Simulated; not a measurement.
Results of PBEsol (PAW) for Hf₃N₄ (I-43d, No. 220).

Settings: plane-wave cutoff 520 eV, 8×8×8 k mesh, scalar-relativistic PAW data made under PBE.

Cell (relaxed at this level):

Hf$_{3}$N$_{4}$ is modelled in the cubic space group I-43d (No. 220), Pearson symbol cI28. Cell: a = b = c = 6.6511 Å, α = β = γ = 90.00°. Hf on 12a is coordinated by 4 N at 2.207 Å and 4 N at 2.404 Å. N on 16c is coordinated by 3 Hf at 2.207 Å and 3 Hf at 2.404 Å. (Neighbours: up to the widest gap in distance over summed covalent radii, below 1.35, at either atom; cation-cation and far metal-metal contacts left out.)
(The calculation used a cell of 14 atoms; values per cell refer to that cell.)

Problem. Give the computed Voigt–Reuss–Hill bulk modulus, polycrystal shear modulus (Hill average), Young modulus and Poisson ratio.

Solution. 
- Voigt–Reuss–Hill bulk modulus = 252 GPa
- polycrystal shear modulus (Hill average) = 148 GPa
- Young modulus = 371 GPa
- Poisson ratio = 0.255

Note: the relaxation could not lower the start's symmetry, so the cell can be a saddle point above a distorted one.

Elastic constants are with the ions relaxed.

Spin–orbit coupling is not included.

The computed numbers hold no vibrational or temperature effects.

Computing time: roughly 100 core-minutes.
